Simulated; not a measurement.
System: L1₀ (CuAu-type) FePd. Method: LC-ωPBE (plane waves, PAW).

Output (set-up and result lines):

```
Relaxation: its limit of steps is 80 (relax.max_steps)
Crystal: 2 atoms, lattice volume = 27.516 Å³
Basis set: ecut = 460 eV, 633 PW (Γ), exchange–correlation on 40×40×54 points (8 copies of the dense FFT grid, shifted against one another)
Bands: 23, of which v1, the nominal top of the filled ones, is band 17 counted from 1 (16 counted from 0)
Symmetry: 16 space group operations
Space group: P4/mmm (ITA 123), of the structure as read, at distance tolerance 3.0e-5 Å
k-points: 105 of 800
Initial density: superposition of atomic densities (chi_scale 0.1, normalization cell)
SCF 1 converged in 17 iterations: F = -11453.449686 eV  dr2 = 5.35e-12
Crystal: 2 atoms, lattice volume = 27.516 Å³
Initial density: handed on by an earlier stage of this run
Functional: x = pbe(κ = 0.804, μ = 0.2195149727645171) + 1 (exact − pbe) at long range (ω = 0.7558904498503081 Å⁻¹), c = pbe(β = 0.06672455060314922)
SCF 2 converged in 9 iterations: F = -11450.066048 eV  dr2 = 6.94e-12
  ...
SCF 16 converged in 10 iterations: F = -11450.506587 eV  dr2 = 3.62e-15
Crystal: 2 atoms, lattice volume = 27.516 Å³
Crystal: 2 atoms, lattice volume = 27.516 Å³
SCF 18 converged in 7 iterations: F = -11450.504620 eV  dr2 = 3.77e-13
hybrid outer 17: dexx = +4.543e-5 eV, tail = inf eV, magnetization grown 1.0001 times (not accepted), Δε = 1.21e-2 eV (no sum)
Crystal: 2 atoms, lattice volume = 27.516 Å³
SCF 19 converged in 6 iterations: F = -11450.508730 eV  dr2 = 6.00e-12
Crystal: 2 atoms, lattice volume = 27.516 Å³
Crystal: 2 atoms, lattice volume = 27.516 Å³
Crystal: 2 atoms, lattice volume = 27.516 Å³
SCF 22 converged in 3 iterations: F = -11450.508732 eV  dr2 = 3.86e-12
Crystal: 2 atoms, lattice volume = 27.516 Å³
SCF 23 converged in 2 iterations: F = -11450.508732 eV  dr2 = 1.70e-12
Crystal: 2 atoms, lattice volume = 27.516 Å³
SCF 24 converged in 8 iterations: F = -11450.508732 eV  dr2 = 8.92e-15
Magnetization: 3.3850 μB (18.6925 up, 15.3075 down)
Free energy (F): -11450.508732 eV
Internal energy: -11450.508485 eV  (E = F + TS)
E sigma→0 (E₀):  -11450.508609 eV
Fermi energy:    18.385495 eV
--- Forces (eV/Å), atoms counted from 1 ---
  atom   1  Fe     0.00000000     0.00000000     0.00000000
  atom   2  Pd    -0.00000000    -0.00000000     0.00000000
--- Stress (GPa, compression-positive) ---
       -4.562065      -0.000000      -0.000000
       -0.000000      -4.562065      -0.000000
       -0.000000      -0.000000      -4.583504
  P = ⅓ Tr σ = -4.5692 GPa (-45.692 kbar)
```

**Question.** Write an input file that could have produced this run (the log leaves some choices open).

**Answer.** One answer among several that fit: 
Input:
```yaml
crystal:
  lattice:
    - [2.6922037409, 0.0, 0.0]
    - [0.0, 2.6922037409, 0.0]
    - [0.0, 0.0, 3.7963950901]
  atoms:
    - { symbol: Fe, position: [0.0, 0.0, 0.0], spin: 3.0 }
    - { symbol: Pd, position: [0.5, 0.5, 0.5], spin: 0.0 }
basis:
  ecutwfc: 460
  ecutrho_ratio: 4
  xc_grid: 2
kpoints:
  mp_grid: { grid: [10, 10, 8] }
hamiltonian:
  xc: lc_wpbe
  dispersion: none
  pseudopotentials: { kind: paw }
scf:
  occupations: { method: fermi_dirac, width: 0.05 }
output:
  forces: true
  stress: true
  eigenvalues: true
magnetization:
  spin_polarized: true
relax:
  f_tol: 0.01
  escape_saddle: false
  max_steps: 80
  cell: { stress_tol: 0.05, fix: [volume] }
```

The cell is one volume of an energy–volume scan, off the minimum.

FePd is a metal, and LC-ωPBE is far outside its domain here: its full exact exchange at long range is unscreened, which wrongly depletes the states at the Fermi level. The run shows how to set up such a calculation, not a level to choose for this alloy.

The PAW data were made under PBE.

It cost around 25 core-minutes (rough) of CPU time.
